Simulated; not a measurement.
## YMn2, magnetic orders

The reference is YMn₂ in the cubic Laves (MgCu2 type) structure (space group Fd-3m, No. 227; a = 7.122 Å; ferromagnetic).

Each order is relaxed in cell and atoms; arrows give the starting signs on the magnetic atoms.

Computed with PBEsol, scalar-relativistic without spin-orbit coupling.

Notes on the quantities. energy relative to the base: σ→0; to 0.01 eV only: unlike meshes or grids; space group: of the atoms, moments ignored.

| change | energy relative to the base | largest site moment | space group |
|---|---|---|---|
| base | 0.00 eV/atom | 0.38 μB | Fd-3m (No. 227) |
| non-magnetic | 0.00 eV/atom | – | Fd-3m (No. 227) |
| ↑↓↑↓↑↓↑↓ start, q = (0, 1/2, 1/2), 12 atoms | -0.04 eV/atom | 1.63 μB | I-4m2 (No. 119) |
| ↑↓↓↑↑↓↓↑ start, q = (0, 1/2, 1/2), 12 atoms | -0.03 eV/atom | 1.71 μB | I4_122 (No. 98) |
| ↑↑↓↓ start, q = (0, 0, 0), 6 atoms | -0.04 eV/atom | 1.99 μB | I4_1/amd (No. 141) |

The magnetic state is the one reached from the starting moments; the real material's order can differ, and small cells can't hold many antiferromagnetic ones. Whether these cells are dynamically stable was not tested. Starting moments died away, wholly or in part, for the base; another magnetic solution may exist. Spin-polarised in the final run: base, ↑↓↑↓↑↓↑↓ start, q = (0, 1/2, 1/2), 12 atoms, ↑↓↓↑↑↓↓↑ start, q = (0, 1/2, 1/2), 12 atoms and ↑↑↓↓ start, q = (0, 0, 0), 6 atoms; the other runs are not.
